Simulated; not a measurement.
# How far PBE and r2SCAN part for BaZrO3, biaxial strain +3.17 %, plane normal [110], relaxed out of plane

The parent structure is BaZrO3 in the cubic perovskite structure (space group Pm-3m, No. 221; a = 4.227 Å). Axes: x, y, z lie along the cube axes.

(Cell as relaxed with PBE.)

Levels (PAW): PBE (420 eV, no spin-orbit coupling); r2SCAN (500 eV, scalar-relativistic without spin-orbit coupling).

Each level relaxes its own structure.

```json
[
 {"base": "volume per atom", "PBE": "15.11 Å³", "r2SCAN": "14.87 Å³"},
 {"base": "lattice parameter a", "PBE": "4.227 Å", "r2SCAN": "4.205 Å"},
 {"base": "band gap", "PBE": "3.18 eV", "r2SCAN": "3.73 eV"}
]
```

One thing is altered: biaxial strain +3.17 %, plane normal [110], relaxed out of plane (Cartesian); in-plane vectors clamped, the third vector and the atoms free.

```
quantity              PBE      r2SCAN
---------------  --------  ----------
band gap          2.81 eV  (withheld)
volume per atom  15.75 Å³  (withheld)
```

Problem. What does r2SCAN give?

Solution. 
- band gap, r2SCAN: 3.34 eV
- volume per atom, r2SCAN: 15.50 Å³

PBE's band gap lies 0.53 eV below r2SCAN's; PBE's volume per atom lies 0.25 Å³ above r2SCAN's (1.6 %). Neither level is exact; r2SCAN is the comparison here, not a measurement.

No phonon test of stability was made.
